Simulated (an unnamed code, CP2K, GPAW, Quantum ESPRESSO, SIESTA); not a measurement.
**Code comparison for Te3Au (P4/mmm, 4 atoms in the cell)**

Self-consistent single point.

```
CELL_PARAMETERS angstrom
      3.10260     0.00000     0.00000
      0.00000     3.10260     0.00000
      0.00000     0.00000    12.93947
ATOMIC_POSITIONS crystal
  Te 0.00000 0.00000 0.20249
  Te 0.00000 0.00000 0.79751
  Te 0.00000 0.00000 0.50000
  Au 0.00000 0.00000 0.00000
```

Shared settings, as the unnamed code writes them: kpoints.mp_grid.grid = 7 7 2; scf.occupations.method = gaussian; scf.occupations.width = 0.1 eV. Potentials and cutoffs stand in the table.

```json
[
 {"code": "unnamed code", "model": "LDA (PW92), PAW files made with PBE", "pressure (GPa)": "-3.30", "largest force (eV/Å)": "0.286", "cutoff": "default"},
 {"code": "GPAW", "model": "LDA (Perdew-Wang 92), GPAW PAW datasets LDA (gpaw-data 1.0.1)", "pressure (GPa)": "-3.46", "largest force (eV/Å)": "0.256", "cutoff": "550 eV"},
 {"code": "CP2K", "model": "LDA (Pade form), GPW, DZVP-MOLOPT-SR-GTH basis, GTH-PADE potentials (GTH_POTENTIALS)", "pressure (GPa)": "-1.46", "largest force (eV/Å)": "0.165", "cutoff": "grid 500 Ry"},
 {"code": "SIESTA", "model": "LDA PW92, numerical atomic orbitals DZP, PseudoDojo LDA standard norm-conserving potentials (rewritten from UPF to PSML)", "pressure (GPa)": "-1.96", "largest force (eV/Å)": "0.055", "cutoff": "grid 300 Ry"},
 {"code": "Quantum ESPRESSO", "model": "LDA (PZ), GBRV 1.5 ultrasoft (LDA) pseudopotentials", "pressure (GPa)": "-3.05", "largest force (eV/Å)": "0.118", "cutoff": "40 Ry"}
]
```

On the unnamed code's run: spin-orbit coupling is off.

The spread over the programs that give each value: pressure within 2.00 GPa; largest force within 0.231 eV/Å.

CP2K and SIESTA use small atom-centred bases, whose incompleteness enters pressures, forces and empty levels differently from a plane-wave cutoff. The unnamed code's pressure is given at a fixed set of plane waves, as the other plane-wave codes print theirs; with its correction for the finite basis it is -3.26 GPa. The same LDA comes in different parametrisations, which differ slightly. In the pressure, CP2K (by 1.84) and SIESTA (by 1.34) lie more than 1 GPa from the median of the plane-wave programs. In the force vectors, CP2K (by 0.421), SIESTA (by 0.311) and Quantum ESPRESSO (by 0.138) lie more than 0.08 eV/Å from the median of the plane-wave programs.

The starting cell comes from a database of computed structures (which also holds hypothetical and non-ambient phases and stackings), without a prior relaxation at this level.

Left out of this page: Elk (not drawn, or without a comparable value); FLEUR (with a known weakness of the program).

Keys are those of the unnamed code.
